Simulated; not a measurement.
Worked example: relaxation of cell and atoms of MgF2 (Pnnm, 6 atoms in the cell).

Method: LDA (PW92), PAW files made with PBE (plane waves).

```xyz
6
Lattice="4.5794 0.0000 0.0000 0.0000 4.6691 0.0000 0.0000 0.0000 3.0493" Properties=species:S:1:pos:R:3 pbc="T T T"
Mg     2.2897     2.3346     1.5247
Mg     0.0000     0.0000     0.0000
F      3.5987     0.8396     1.5247
F      0.9808     3.8295     1.5247
F      1.3089     1.4950     0.0000
F      3.2705     3.1742     0.0000
```

Reference input (self-consistent single point, DFT, LDA (PW92), plane waves, PAW files made with PBE): kpoints.mp_grid.grid = 6 6 9; hamiltonian.xc = lda; hamiltonian.pseudopotentials = {kind: paw} (an earlier, softer set of the program's PAW files); scf.occupations.method = fixed. This run's input differs from it in these lines:

```diff
@@ -20,2 +20,4 @@
   occupations: { method: fixed }
+relax:
+  cell: {}
 output:
```

Output (repeated stretches shortened):

```
   [... SCF lines of the steps left out ...]
relax step   1: F+E_penalty+E_count = -6988.62183433 eV  Δ(F+E_penalty+E_count) = +0.000e0 eV  max|allowed force component| = 9.091e-2 eV/Å  Δτ_max = 0.0000 Å  P = -4.640 GPa  Ω = 65.201 Å³  (8 SCF iters, dr2 threshold 1.00e-7 eV, accepted)
relax step   2: F+E_penalty+E_count = -6988.65173280 eV  Δ(F+E_penalty+E_count) = -2.990e-2 eV  max|allowed force component| = 5.088e-2 eV/Å  Δτ_max = 0.0087 Å  P = -2.980 GPa  Ω = 64.205 Å³  energy of the carried Pulay correction = +3.840e-3 eV  (5 [...]
   [... lines left out ...]
relax step   7: F+E_penalty+E_count = -6988.67414905 eV  Δ(F+E_penalty+E_count) = -6.353e-4 eV  max|allowed force component| = 2.533e-4 eV/Å  Δτ_max = 0.0034 Å  P = -0.003 GPa  Ω = 62.586 Å³  energy of the carried Pulay correction = +5.057e-4 eV  (4 [...]
relax step   8: F+E_penalty+E_count = -6988.67367969 eV  Δ(F+E_penalty+E_count) = +4.694e-4 eV  max|allowed force component| = 2.545e-4 eV/Å  Δτ_max = 0.0000 Å  P = -0.013 GPa  Ω = 62.586 Å³  stress off target by 2.64e-2 GPa  SCF on the basis [...]
basis re-selected at this cell: Δ(F+E_penalty+E_count) = +4.694e-4 eV, ΔP = -0.010 GPa vs the last step
the relaxation is at rest under the 8 symmetry operations that the run kept from its start: a minimum is not shown …
Stability not checked: this state was not tested for a lower state beside it, because too few of the mixer's solves of this state at the end of the SCF gave a …
Free energy (F): -6988.673680 eV
Internal energy: -6988.673680 eV  (E = F + TS)
   [... lines left out ...]
Fermi energy:    2.404721 eV
  cell:  # Å, volume = 62.5860 Å³
   [... lines left out ...]
    - { symbol: Mg, position: [3.15673175989264e-20, -3.096083549213493e-20, 0.0] }
    - { symbol: F, position: [0.8027418682193949, 0.1967442403855689, 0.49999999999999994] }
    - { symbol: F, position: [0.1972581317806051, 0.8032557596144312, 0.49999999999999994] }
    - { symbol: F, position: [0.30274186821939475, 0.30325575961443113, 0.0] }
    - { symbol: F, position: [0.697258131780605, 0.6967442403855688, 0.0] }
```

The run converged. 

Summary of the result:
| Property | Value |
|---|---|
| Free energy E − TS (on the zero of these files) | -6988.6737 eV |
| Top of the valence band (on the code's own zero) | 2.40 eV |
| Gap on the k-point mesh | 7.08 eV |
| Pressure | -0.01 GPa |
| Final cell | a = 4.556 Å, b = 4.559 Å, c = 3.014 Å, α = β = γ = 90.00° |
| Final volume per atom | 10.43 Å³ |
| Relaxation steps | 8 |

The starting cell comes from a database of computed structures (which also holds hypothetical and non-ambient phases and stackings), without a prior relaxation at this level. Its lattice was rescaled by a random factor within 2.5 % of one. The relaxation keeps the symmetry of its start, so its end need not be a minimum. The program's pressure includes its estimate of the finite-basis (Pulay) stress. Without the estimate this run gives -0.64 GPa.

Cost on one core of a shared machine: roughly 80 s.

Keys are those of the program.
